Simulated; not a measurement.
## Mn on the Si site (Mn_Si) (beta Si3N4 host)

These are PBE, PAW (plane waves to 420 eV) values and carry that method's errors. The supercell holds 84 host sites (1×1×3 repeats of an orthorhombic cell twice the size of the hexagonal primitive cell), with a 2×2×2 shifted k-point sampling for the final energies. Site at the start: the Si(1,4-fold) site. Charged cells carry a point-charge image correction with potential alignment at far atoms. Dielectric constants: PBE linear response of the host. Host gap at this level: 4.25 eV. A cell of this size leaves errors of a few tenths of an eV. PBE underestimates the host's gap, which shifts levels and can delocalise carriers. Spin–orbit coupling is left out, and no Hubbard U is applied to the open shells. Each state is the lowest found from its start.

Formation energies E_f are given with the Fermi level at the valence-band maximum. Chemical conditions: N-rich (Δμ(Si) = -2.47 eV, Δμ(Mn) = -0.44 eV, bounded by Mn2N (Pbcn); only phases computed here count, gases as isolated molecules at 0 K). Reference phases: Mn: fcc-type Mn, layered antiferromagnet, Si: silicon.

```csv
charge,moment (μB),largest move off a lattice site (Å),image correction with alignment (eV),"E_f, N-rich (eV)",above the lowest spin state (eV)
+1,2.0,0.07,0.29,1.18,0.00
+1†,not spin-polarised,0.08,0.27,–,0.54
0,3.0,0.13,0.00,1.82,0.00
0,1.0,0.08,0.00,1.96,0.15
−1,4.0,0.17,0.14,3.30,0.00
−1,not spin-polarised,0.15,0.15,4.26,0.96
−2,5.0,0.24,0.73,5.94,0.00
−2,1.0,0.22,0.74,7.62,1.67
```

† Higher in energy than the spin-polarised state, and not settled.

Transition levels above the valence-band maximum: ε(+1/0) = 0.64 eV; ε(0/−1) = 1.48 eV; ε(−1/−2) = 2.64 eV. On the lower envelope of the bound states, inside the gap: (+1/0) at 0.64 eV; (0/−1) at 1.48 eV; (−1/−2) at 2.64 eV.

Flagged in the runs: a host whose relaxation on this sampling wasn't shown to rest.
